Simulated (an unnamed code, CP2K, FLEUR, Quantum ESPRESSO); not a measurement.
Sc (P1, 4 atoms in the cell) computed with different codes at matched settings

Self-consistent single point, at a second geometry (atoms moved at random). First geometry:

```
Sc
1.0
    3.21901     0.00000     0.00000
   -1.60950     2.78774     0.00000
    0.00000     0.00000    10.35717
Sc
4
Direct
  0.00000   0.00000   0.00000
  0.00000   0.00000   0.50000
  0.33333   0.66667   0.25000
  0.66667   0.33333   0.75000
```

Second geometry:
```
CELL_PARAMETERS angstrom
      3.21901     0.00000     0.00000
     -1.60950     2.78774     0.00000
      0.00000     0.00000    10.35717
ATOMIC_POSITIONS crystal
  Sc 0.01729 0.00260 0.00478
  Sc 0.99340 0.01948 0.49894
  Sc 0.31507 0.64650 0.24554
  Sc 0.67424 0.33143 0.75074
```

Shared settings, as the unnamed code writes them: kpoints.mp_grid.grid = 8 8 3; scf.occupations.method = fermi_dirac; scf.occupations.width = 0.05 eV. Potentials and cutoffs stand in the table.

```tsv
code	model	ΔF from the first geometry (meV/atom)	pressure (GPa)	largest force (eV/Å)	cutoff
FLEUR	PBE, all-electron FLAPW (FLEUR), scalar-relativistic valence	6.6	–	0.353	Kmax 3.8 1/bohr
Quantum ESPRESSO	PBE, SSSP 1.1.2 efficiency (PBE) pseudopotentials	6.4	3.45	0.346	60 Ry
unnamed code	PBE, PAW files	6.4	3.38	0.344	420 eV
CP2K	PBE, GPW, DZVP-MOLOPT-SR-GTH basis, GTH-PBE potentials (GTH_POTENTIALS)	6.1	3.62	0.332	grid 600 Ry
```

Size of the force on each atom (eV/Å): Sizes of forces hide their directions.

| code | Sc1 | Sc2 | Sc3 | Sc4 |
|---|---|---|---|---|
| FLEUR | 0.349 | 0.126 | 0.353 | 0.075 |
| Quantum ESPRESSO | 0.341 | 0.123 | 0.346 | 0.073 |
| unnamed code | 0.338 | 0.124 | 0.344 | 0.073 |
| CP2K | 0.327 | 0.116 | 0.332 | 0.070 |

A dash marks a value that a program does not give, or that is left out as unsure.

The spread over the programs that give each value: ΔF from the first geometry within 0.5 meV/atom; pressure within 0.24 GPa; largest force within 0.021 eV/Å.

CP2K uses small atom-centred bases, whose incompleteness enters pressures, forces and empty levels differently from a plane-wave cutoff. FLEUR treats all electrons, but the usual bases taken here (sphere radii, linearisation, local orbitals, empty states) were not tested for convergence, so the values are no reference for the others. The unnamed code's pressure is given at a fixed set of plane waves, as the other plane-wave codes print theirs.

The starting cell was generated: these elements placed on a structure prototype, without a prior relaxation; it need not be a known phase or ordering of this composition. Its lattice was rescaled by a random factor within 2.5 % of one. For this run, on top of that: atoms moved at random.

Keys are those of the unnamed code.
